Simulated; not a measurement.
Consider CsBr in the CsCl type structure (space group Pm-3m, No. 221; a = 4.389 Å).

(Cell as relaxed with PBE.)

Levels (PAW): PBE (420 eV, no SOC); r2SCAN (500 eV, spin-orbit coupling left out).

Each level relaxes its own structure.

| quantity | PBE | r2SCAN |
|---|---|---|
| volume per atom | 42.27 Å³ | 40.41 Å³ |
| lattice parameter a | 4.389 Å | 4.323 Å |
| band gap | 4.26 eV | 5.19 eV |
| gap character | indirect, M → Γ | indirect, M → Γ |
| electron mass | 0.32 mₑ | 0.32 mₑ |

PBE's volume per atom lies 1.86 Å³ above r2SCAN's (4.6 %); PBE's lattice parameter a lies 0.0655 Å above r2SCAN's (1.5 %); PBE's band gap lies 0.93 eV below r2SCAN's; both put the valence band top at M, with Γ only 0.02 eV (PBE) and 0.003 eV (r2SCAN) lower, so the gap is nearly direct; the two agree on the electron mass. Neither level is exact; r2SCAN is the comparison here, not a measurement.

Masses are band curvatures over ±0.01 Å⁻¹ around the edge. Semilocal Kohn–Sham gaps tend to fall short of experiment. No phonon test of stability was made.
